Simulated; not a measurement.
**ZrS2, response to strain**

The parent structure is ZrS2 in the CdI2 type structure (space group P-3m1, No. 164; a = 3.635 Å, c = 5.720 Å; layered, stacked along the Cartesian z axis). Axes: x lies along a and z along c of the hexagonal cell.

Strains are applied to the cell and any free atomic positions relax; under biaxial strain the out-of-plane vector relaxes too; under stress the whole cell relaxes.

All numbers come from PBE-D3(BJ), PAW, 420 eV (spin-orbit coupling left out).

```csv
case,volume per atom,gap character
base,21.81 Å³,"indirect, Γ → L"
"biaxial strain +1.94 %, plane normal [001], relaxed out of plane",?,"indirect, Γ → L"
"biaxial strain +4.46 %, plane normal [001], relaxed out of plane",23.32 Å³,"indirect, Γ → L"
"biaxial strain +4.99 %, plane normal [001], relaxed out of plane",?,"indirect, Γ → L"
isotropic strain −0.76 %,21.32 Å³,"indirect, Γ → L"
isotropic strain −0.27 %,21.64 Å³,"indirect, Γ → L"
uniaxial strain ε_xx = −4.22 %,20.89 Å³,"indirect, Γ → M₂"
uniaxial strain ε_zz = −1.30 %,21.53 Å³,"indirect, Γ → L"
uniaxial strain ε_zz = +5.84 %,23.09 Å³,"indirect, Γ → L"
"uniaxial stress, 8 GPa compression along z",20.23 Å³,"indirect, Γ → M"
```

Problem. Some entries are withheld; estimate them.

Solution. 
- biaxial strain +1.94 %, plane normal [001], relaxed out of plane, volume per atom: 22.49 Å³
- biaxial strain +4.99 %, plane normal [001], relaxed out of plane, volume per atom: 23.49 Å³

Semilocal Kohn–Sham gaps tend to fall short of experiment. Stability under load was not tested beyond the relaxation. k-point labels follow each cell's own Brillouin zone.
